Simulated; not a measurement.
The parent structure is BN in the zinc blende structure (space group F-43m, No. 216).

```
CELL_PARAMETERS angstrom
      0.00000     1.81236     1.81236
      1.81236     0.00000     1.81236
      1.81236     1.81236     0.00000
ATOMIC_POSITIONS crystal
  N  0.75000 0.75000 0.75000
  B  0.00000 0.00000 0.00000
```

Levels (PAW): PBE (420 eV, no spin-orbit coupling); PBE+SOC (420 eV, noncollinear with spin-orbit coupling).

The geometry is relaxed with PBE.

| Quantity | Value |
|---|---|
| PBE band gap | 4.46 eV |
| PBE valence-band top at Γ | 0.00, 0.00, 0.00 eV |

**Question.** How does going to PBE+SOC change the band gap, hole mass and valence-band top at Γ?

**Answer.** The band gap remains 4.46 eV; the hole masses at Γ along [100] are 0.51 and 0.53 mₑ for the two bands that meet at the valence-band top (PBE: 0.50, 0.53 and 0.53 mₑ for the three that meet there); the valence-band top at Γ (three highest Kramers pairs, from the VBM) becomes 0.00, 0.00, -0.02 eV (PBE: 0.00, 0.00, 0.00 eV). The threefold valence maximum splits by Δso ≈ 21 meV.

Single points use the geometry relaxed with PBE. The spin-orbit shifts are approximate. Effective masses come from finite differences of ±0.01 Å⁻¹. No phonon test of stability was made.
